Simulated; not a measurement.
A 54-atom cell of Ti on the Ta site in bcc Ta, charge 0, off equilibrium (a step of a relaxation). Calculation: PBE, PAW (plane waves to 420 eV). 4×4×4 shifted k-points, no spin polarisation. The relaxation began from host sites. No random moves were made, so the site's symmetry is held.

```
54
Lattice="9.957 0.000 0.000 0.000 9.957 0.000 0.000 0.000 9.957" Properties=species:S:1:pos:R:3 pbc="T T T"
Ti     0.000     0.000     0.000
Ta     1.659     1.659     1.659
Ta     0.000     0.000     3.319
Ta     1.659     1.659     4.979
Ta     0.000     0.000     6.638
Ta     1.659     1.659     8.298
Ta     0.000     3.319     0.000
Ta     1.659     4.979     1.659
Ta     0.000     3.319     3.319
Ta     1.659     4.979     4.979
Ta     0.000     3.319     6.638
Ta     1.659     4.979     8.298
Ta     0.000     6.638     0.000
Ta     1.659     8.298     1.659
Ta     0.000     6.638     3.319
Ta     1.659     8.298     4.979
Ta     0.000     6.638     6.638
Ta     1.659     8.298     8.298
Ta     3.319     0.000     0.000
Ta     4.979     1.659     1.659
Ta     3.319     0.000     3.319
Ta     4.979     1.659     4.979
Ta     3.319     0.000     6.638
Ta     4.979     1.659     8.298
Ta     3.319     3.319     0.000
Ta     4.979     4.979     1.659
Ta     3.319     3.319     3.319
Ta     4.979     4.979     4.979
Ta     3.319     3.319     6.638
Ta     4.979     4.979     8.298
Ta     3.319     6.638     0.000
Ta     4.979     8.298     1.659
Ta     3.319     6.638     3.319
Ta     4.979     8.298     4.979
Ta     3.319     6.638     6.638
Ta     4.979     8.298     8.298
Ta     6.638     0.000     0.000
Ta     8.298     1.659     1.659
Ta     6.638     0.000     3.319
Ta     8.298     1.659     4.979
Ta     6.638     0.000     6.638
Ta     8.298     1.659     8.298
Ta     6.638     3.319     0.000
Ta     8.298     4.979     1.659
Ta     6.638     3.319     3.319
Ta     8.298     4.979     4.979
Ta     6.638     3.319     6.638
Ta     8.298     4.979     8.298
Ta     6.638     6.638     0.000
Ta     8.298     8.298     1.659
Ta     6.638     6.638     3.319
Ta     8.298     8.298     4.979
Ta     6.638     6.638     6.638
Ta     8.298     8.298     8.298
```

Which atoms (counted from 1) feel the largest forces, and how much energy is released by the end of this relaxation?


```
atom     Fx     Fy     Fz  size (eV/Å)
----  -----  -----  -----  -----------
Ta3    0.00   0.00  -0.17         0.17
Ta5    0.00   0.00   0.17         0.17
Ta7    0.00  -0.17   0.00         0.17
Ta13   0.00   0.17   0.00         0.17
Ta19  -0.17   0.00   0.00         0.17
Ta37   0.17   0.00   0.00         0.17
```
Relaxation lowers the energy by 0.012 eV.
